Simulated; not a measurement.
```xyz
32
Lattice="0.0015 -6.8257 -6.5220 -0.0024 6.8256 -6.5220 7.8855 -0.0022 6.5225" Properties=species:S:1:pos:R:3 pbc="T T T"
Ge     2.0183    -1.1337    -6.0782
Ge     7.8674     2.2580     0.3570
Si     7.8791    -4.5511     0.4114
Si     5.8624    -1.1140     0.4642
Ge     3.9292     2.2965    -6.0797
Si     3.9803     2.2959     0.3797
Ge     1.9641    -1.1610     0.3816
Si     5.9268    -1.1836    -6.1694
Si     3.9703    -2.2583    -0.3872
Ge     1.9828     1.1862    -0.4301
Si     1.9817     1.1384    -6.9217
Si    -0.0245     4.5508    -6.9901
Si     5.8747     1.1059    -0.3901
Ge     5.9305     1.1054    -6.9522
Si     3.9858    -2.2971    -6.9489
Ge    -0.0484    -2.2646    -6.8775
Ge     3.9273    -2.2595    -2.8190
Si     2.0008     1.1366    -2.8693
Ge     1.9793     1.1370    -9.3476
Si    -0.0034    -2.1982    -2.8633
Ge     5.8779     1.1648    -2.8290
Si     5.9090     1.0769     3.6543
Si     3.9751     4.5229    -2.8227
Ge    -0.0203    -2.3053    -9.3545
Si     1.9629    -1.1038    -3.6327
Ge     7.8813     2.2048     2.8473
Ge     7.8822     2.3391    -3.6781
Si     5.8950    -1.1554     2.8634
Si     3.9111     2.2988    -3.6399
Ge     3.9836    -4.5629    -3.7056
Ge     2.0012    -1.1791   -10.1763
Ge     5.9097    -1.1263    -3.7393
```

The mixing enthalpy is taken against the end members in the hexagonal diamond (lonsdaleite) type (which need not be the stable form of every end member), relaxed in the same cell and mesh.

Values marked by level come from PBE (plane waves to 420 eV, PAW); PBE with spin-orbit coupling (plane waves to 420 eV, PAW). Geometries and values that name no level are of the first. Values not marked SOC have no spin–orbit coupling; PBE gaps are too small against experiment. Its k-point mesh 3×3×3, Fermi–Dirac width 0.01 eV.

### Question
Give the composition and order of this alloy cell, and its volume, bond lengths, mixing enthalpy and gap.

### Answer
A 32-atom cell of (Si,Ge) started in the hexagonal diamond (lonsdaleite) structure, site fractions Si 0.500, Ge 0.500, short-range order 0.00 among the nearest mixed sites of the first mixed sublattice (0 is random, a negative value favours unlike neighbours), space group P1 at the end.
| Quantity | Value |
|---|---|
| volume per atom | 21.94 Å³ |
| Ge–Si bonds (within 1.22 times the sum of covalent radii) | 2.426 Å on average, from 2.410 to 2.446 (32) |
| Ge–Ge bonds (within 1.22 times the sum of covalent radii) | 2.472 Å on average, from 2.456 to 2.491 (16) |
| Si–Si bonds (within 1.22 times the sum of covalent radii) | 2.377 Å on average, from 2.365 to 2.400 (16) |
| mixing enthalpy per site of the mixed sublattice | 16 meV |
| departure of the mean lattice parameter from Vegard's line | -0.3 % |
| PBE gap over the mesh and listed points off it | 0.34 eV |
| PBE+SOC gap over the mesh and listed points off it | 0.29 eV |
